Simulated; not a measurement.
Cell and atoms of amorphous Si22O50H4 on bcc Mo (110): Atoms 1 to 48 are the crystal's; the lateral cell is the crystal's, and c was relaxed. No test for moments was run.

```
CELL_PARAMETERS angstrom
      9.48245     0.00000     0.00000
      0.00000     8.94014     0.00000
      0.00000     0.00000    21.20163
ATOMIC_POSITIONS crystal
  Mo 0.99300 0.96066 0.02029
  Mo 0.14931 0.23182 0.02111
  Mo 0.98616 0.47154 0.00143
  Mo 0.15634 0.71162 0.02152
  Mo 0.33274 0.96295 0.01342
  Mo 0.49074 0.21436 0.02076
  Mo 0.32665 0.46541 0.01918
  Mo 0.48799 0.71920 0.02247
  Mo 0.65844 0.96823 0.02313
  Mo 0.81399 0.22191 0.02085
  Mo 0.65619 0.47297 0.02367
  Mo 0.81946 0.72472 0.00753
  Mo 0.15816 0.96956 0.11936
  Mo 0.99391 0.22477 0.12190
  Mo 0.15717 0.47034 0.12430
  Mo 0.99231 0.71341 0.12001
  Mo 0.49273 0.97013 0.12369
  Mo 0.32444 0.21832 0.12117
  Mo 0.49272 0.46818 0.12285
  Mo 0.32511 0.72042 0.12084
  Mo 0.82695 0.96657 0.11986
  Mo 0.65865 0.21925 0.12314
  Mo 0.82472 0.47424 0.11935
  Mo 0.65901 0.72042 0.12226
  Mo 0.99179 0.97161 0.22669
  Mo 0.15926 0.21730 0.22733
  Mo 0.99254 0.46917 0.22816
  Mo 0.15701 0.72323 0.22619
  Mo 0.32527 0.97230 0.22638
  Mo 0.49063 0.22083 0.22958
  Mo 0.32446 0.46897 0.22883
  Mo 0.49039 0.72053 0.22809
  Mo 0.65781 0.97542 0.22934
  Mo 0.82491 0.21901 0.22829
  Mo 0.65927 0.46818 0.22604
  Mo 0.82352 0.72233 0.22553
  Mo 0.15726 0.96214 0.32930
  Mo 0.99022 0.21482 0.33343
  Mo 0.15421 0.47156 0.32716
  Mo 0.99551 0.71912 0.32865
  Mo 0.48659 0.97565 0.33153
  Mo 0.31685 0.20736 0.33091
  Mo 0.49329 0.46821 0.33128
  Mo 0.32912 0.72462 0.32681
  Mo 0.82824 0.97610 0.33371
  Mo 0.66173 0.24484 0.33152
  Mo 0.82581 0.48600 0.32761
  Mo 0.66242 0.71801 0.32513
  Si 0.44549 0.67859 0.47101
  Si 0.99550 0.95694 0.55587
  Si 0.47197 0.12279 0.69011
  Si 0.75332 0.86019 0.85476
  Si 0.74049 0.51612 0.50360
  Si 0.35233 0.63347 0.60623
  Si 0.02344 0.67789 0.47832
  Si 0.37846 0.34462 0.91137
  Si 0.24000 0.36402 0.67087
  Si 0.82740 0.18317 0.48341
  Si 0.70797 0.00139 0.59470
  Si 0.45396 0.40171 0.77379
  Si 0.69030 0.18415 0.91383
  Si 0.11941 0.34996 0.47899
  Si 0.69469 0.63519 0.76357
  Si 0.27759 0.83918 0.71944
  Si 0.66971 0.66538 0.62225
  Si 0.18239 0.08064 0.89283
  Si 0.27944 0.13398 0.56749
  Si 0.88124 0.42078 0.84575
  Si 0.01355 0.96087 0.77538
  Si 0.95211 0.26882 0.72575
  O  0.65100 0.82795 0.58749
  O  0.87673 0.98076 0.61188
  O  0.69294 0.02393 0.87315
  O  0.41579 0.03761 0.55230
  O  0.37569 0.99064 0.71723
  O  0.66149 0.89668 0.38430
  O  0.38024 0.59523 0.40855
  O  0.96488 0.46714 0.91015
  O  0.51280 0.58897 0.62578
  O  0.93045 0.09126 0.73717
  O  0.33158 0.73990 0.77873
  O  0.05168 0.10400 0.94435
  O  0.13956 0.03894 0.58280
  O  0.03119 0.77947 0.54271
  O  0.25095 0.24334 0.87920
  O  0.24766 0.27257 0.52037
  O  0.43564 0.43459 0.84784
  O  0.93737 0.02633 0.49035
  O  0.72389 0.34615 0.48030
  O  0.63849 0.77855 0.80637
  O  0.34260 0.21612 0.64008
  O  0.30300 0.41983 0.73665
  O  0.12679 0.02602 0.82504
  O  0.51315 0.21476 0.91763
  O  0.08546 0.29554 0.67723
  O  0.74108 0.68789 0.69204
  O  0.81345 0.33874 0.69153
  O  0.59504 0.60255 0.48574
  O  0.89851 0.86377 0.81339
  O  0.61195 0.07891 0.65151
  O  0.50698 0.23698 0.74703
  O  0.81275 0.15628 0.40185
  O  0.96792 0.29386 0.50347
  O  0.76482 0.54599 0.58064
  O  0.29494 0.96164 0.92301
  O  0.78257 0.76365 0.91865
  O  0.56616 0.52276 0.74969
  O  0.24838 0.48959 0.61717
  O  0.70351 0.10485 0.53171
  O  0.29547 0.76735 0.64964
  O  0.81882 0.56274 0.80593
  O  0.86397 0.61035 0.46688
  O  0.46338 0.86174 0.45966
  O  0.74968 0.30844 0.86161
  O  0.06781 0.77689 0.41668
  O  0.15070 0.30768 0.40325
  O  0.12548 0.53068 0.48587
  O  0.10797 0.86501 0.72545
  O  0.34383 0.67640 0.53239
  O  0.98754 0.34188 0.79451
  H  0.55900 0.88659 0.44187
  H  0.82592 0.39283 0.65201
  H  0.42300 0.76626 0.79683
  H  0.42723 0.96952 0.51479
```

These are PBE, scalar-relativistic without spin-orbit coupling (plane waves to 420 eV, PAW) values and carry that method's errors.

The film was packed at random, melted and quenched on the CHGNet potential while the crystal's atoms were held, annealed with the faces free, and all was then relaxed with DFT. O atoms were pushed apart under 1.9 Å during the dynamics, to hinder bonds among them. The hot cell started wider than the set density and was brought back towards it in steps. It is the lowest in DFT energy of 8 quenches. It is a model cell: composition and starting density were chosen by hand. No dispersion term was used.

Neighbours within Mo-Mo 3.04 Å, Mo-Si 2.74 Å, Mo-O 2.42 Å, Mo-H 2.04 Å, Si-Si 2.60 Å, Si-O 2.00 Å, Si-H 1.70 Å, O-O 1.58 Å, O-H 1.16 Å, H-H 0.90 Å count as bonded. Two cations that share two anions don't count as bonded, nor two that share one unless they lie closer than Mo-Mo 2.95 Å, Mo-Si 2.66 Å, Si-Si 2.38 Å.

### Question
Which bonds join crystal and film, and how many per nm² of interface (two interfaces a cell)?

### Answer
Mo-O: 18 (10.6 per nm²), Mo-Si: 2 (1.2 per nm²).

### Question
Give the coordination and bond lengths of the film's atoms.

### Answer

```
Quantity                                                                                                        Value
---------------------------------  ----------------------------------------------------------------------------------
Mean coordination of Si by anions  3.95 (2 with 3, 19 with 4, 1 with 5); 2 close contacts or bonds to cations besides
Mean coordination of O                                                           2.18 (43 with 2, 5 with 3, 2 with 4)
Mean coordination of H                                                                                1.00 (4 with 1)
Mean Si-O bond                                                                   1.646 Å (spread 0.045 Å, 87 counted)
Mean O-H bond                                                                     0.991 Å (spread 0.016 Å, 4 counted)
Bond angle at Si                                                                             mean 109.3°, spread 8.7°
Bond angle at O                                                                             mean 126.0°, spread 23.5°
```

### Question
How many Si atoms have 0, 1, 2, 3 and 4 or more oxygen neighbours?

### Answer
3: 2, 4: 19, 5: 1.
